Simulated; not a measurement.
**Yb, pressure series**

The parent structure is Yb in the fcc (Cu type) structure (space group Fm-3m, No. 225).

Space group Fm-3m (No. 225); a = 5.068 Å, b = 5.068 Å, c = 5.068 Å, α = 90.00°, β = 90.00°, γ = 90.00°

| atom | site | symmetry | x | y | z |
|---|---|---|---|---|---|
| Yb | 4a | m-3m | 0.0000 | 0.0000 | 0.0000 |
(The calculation used a cell of 1 atom; values per cell refer to that cell.)

Cell and atoms are relaxed at each pressure.

Level of theory: PBEsol, PAW, 420 eV (no spin-orbit coupling).

| pressure (GPa) | volume per atom (Å³/atom) |
|---|---|
| -2 | 36.520 |
| -1 | 34.286 |
| 0 | 32.546 |
| 1.8 | 30.171 |
| 4.2 | 27.878 |
| 9 | ? |
| 18 | 21.422 |
| 30 | 18.811 |
| 45 | 16.823 |

### Question
Fit the third-order Birch–Murnaghan form P(V) = (3B₀/2)[(V₀/V)^(7/3) − (V₀/V)^(5/3)]·[1 + (3/4)(B₀′ − 4)((V₀/V)^(2/3) − 1)] (squares taken in P) to the rows shown and predict the withheld row.

### Answer
Least squares on the printed values gives V₀ = 32.512 Å³/atom, B₀ = 19.5 GPa, B₀′ = 3.8; this predicts 24.720 Å³/atom, and the run gives 24.831 Å³/atom, 0.111 higher.

The state of the 4f shell was not checked for lower solutions. Load acts through the strain it causes; cell and atoms are relaxed under it. No phonon test of stability was made. No other phases were tried under pressure. Seeded moments were not kept for the base. All final runs are without spin polarisation.
